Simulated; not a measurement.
1T (CdI2-type) FeI2, treated with PBE0 (plane waves, PAW).

Numerical settings: plane-wave cutoff 460 eV, 9×9×4 k mesh (along the axes of the cell as run), Fermi–Dirac smearing 0.05 eV, spin-polarised with parallel moments, scalar-relativistic PAW data made under PBE.

Cell (measured lattice):

```xyz
3
Lattice="4.0300 0.0000 0.0000 -2.0150 3.4901 0.0000 0.0000 0.0000 6.7500" Properties=species:S:1:pos:R:3 pbc="T T T"
Fe     0.0000     0.0000     0.0000
I      0.0000     2.3267     1.5559
I      2.0150     1.1634     5.1941
```
Starting moments (μB, in the order of the record's atoms Fe I I): 4.0 0.0 0.0.

Q: Predict the magnetic moment (largest site, within a sphere).

A: 
magnetic moment (largest site, within a sphere): 3.63 μB

Note: the magnetic order was assumed, not searched for or taken from measurement; cell and atoms aren't relaxed at this level (largest force 0.26 eV/Å, pressure 1.4 GPa).

The run ended in a metallic state, with bands overlapping by about 1.7 eV, though real FeI2 is an insulator. Whether a lower, gapped state exists at this level wasn't checked, so the moment belongs to this metallic high-spin solution.

Moments are spin moments.

Spin–orbit coupling is not included.

The result took about 40 core-minutes (a rough figure).

The program is a code for electronic structure.
